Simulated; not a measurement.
Consider a (111) superlattice of 4 double layers of ZnSe and 5 of CdS (both in the zinc blende type), in-plane lattice that of Ge; the cell holds Zn4Se4Cd5S5 (CdS held in this type, which need not be the stable form). Offsets are the edge of CdS less that of ZnSe. Slopes are taken along the normal, which points from cation to anion along the bonds parallel to it.

Values marked by level come from PBE (plane waves to 420 eV, PAW); HSE06 (plane waves to 420 eV, PAW). Geometries and values that name no level are of the first. Scalar-relativistic, without spin–orbit coupling; PBE gaps are too small against experiment. Its k-point mesh 9×9×1, Fermi–Dirac width 0.01 eV. HSE06 ran on meshes of its own (6×6×2); its edges and gaps are taken over the mesh and over extra points off it, mostly where PBE has its edges.

Q: Predict its period, gap and band alignment.

A: The period is 30.74 Å, the in-plane lattice vector is 4.075 Å and the strain of bulk ZnSe held on this lattice, in plane and along the normal is +0.52 %, then -0.31 %. The strain of bulk CdS held on this lattice, in plane and along the normal comes out as -2.76 %, then +2.34 %. The PBE gap of the superlattice over the mesh and listed points off it is 0.59 eV, the slope of the mean potential energy in ZnSe is +0.8 MV/cm × e and the slope of the mean potential energy in CdS is -0.5 MV/cm × e. The valence offset, CdS less ZnSe (PBE) comes out as -0.30 eV and the valence offset, CdS less ZnSe (HSE06 edges on the PBE line-up) is -0.32 eV.
